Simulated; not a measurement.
Take CsBr in the CsCl type structure (space group Pm-3m, No. 221; a = 4.389 Å) as the base. Axes: x, y, z lie along the cube axes.

Method: PBE, PAW, 420 eV (no spin-orbit coupling).

A first run, uniaxial strain ε_xx = +1.63 %, gives secant values C11 ≈ 26 GPa and C12 ≈ 4.6 GPa from its stress. A second run applies biaxial strain +2.07 %, plane normal [001], relaxed out of plane.

What does linear elasticity predict for −ε⊥/ε∥ in the second run, and what does the run give?

Linear elasticity: 2 C12/C11 = 0.35. The run gives 0.31; any difference comes from nonlinear terms at these strains and numerical noise.

Stability against distortions was not tested.
